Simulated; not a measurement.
# Response to strain in Rh

The reference is Rh in the fcc (Cu type) structure (space group Fm-3m, No. 225; relaxed with 0.1 eV smearing).

```
Rh
1.0
    0.00000     1.91608     1.91608
    1.91608     0.00000     1.91608
    1.91608     1.91608     0.00000
Rh
1
Direct
  0.00000   0.00000   0.00000
```

Cartesian axes are those of the cell as printed.

Strains are applied to the cell and any free atomic positions relax; under biaxial strain the out-of-plane vector relaxes too.

Level of theory: PBE (PAW, spin-orbit coupling left out), earlier PAW set.

Candidates:
(a) isotropic strain −1.04 %
(b) uniaxial strain ε_xx = +3.38 %
(c) biaxial strain +1.29 %, plane normal [001], relaxed out of plane
(d) biaxial strain +0.38 %, plane normal [110], relaxed out of plane
(e) strain tensor (xx, yy, zz, yz, xz, xy) = (−1.90, +1.29, −0.63, −1.44, −0.35, −1.73) %

Notes on the quantities. energy relative to the base: free energy F.

Task: Order them by energy relative to the base, lowest first.

Result: (d) biaxial strain +0.38 %, plane normal [110], relaxed out of plane (+0.7 meV/atom), (c) biaxial strain +1.29 %, plane normal [001], relaxed out of plane (+5.9 meV/atom), (a) isotropic strain −1.04 % (+11 meV/atom), (b) uniaxial strain ε_xx = +3.38 % (+19 meV/atom), (e) strain tensor (xx, yy, zz, yz, xz, xy) = (−1.90, +1.29, −0.63, −1.44, −0.35, −1.73) % (+24 meV/atom)

A biaxial case was relaxed in a doubled cell and then solved in the primitive one. Whether these cells are dynamically stable was not tested. All final runs are without spin polarisation. Rh lies near a magnetic instability that expansion can trigger; it was not tested.
